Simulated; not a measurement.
System: Al₄C₃ (R-3m, No. 166). Method: Hartree–Fock (PAW).

Run with plane-wave cutoff 460 eV, 8×8×8 k mesh, Fermi–Dirac smearing 0.01 eV, scalar-relativistic PAW data made under PBE.

Computed at the level's own relaxed cell.

Q: Give the computed lattice parameter a, Γ–Γ gap and band gap.

A: 
lattice parameter a: 3.343 Å
Γ–Γ gap: 11.03 eV
band gap: 8.33 eV (on the SCF k mesh) (indirect)

Static lattice: no zero-point or thermal effects.

The program is a first-principles code.
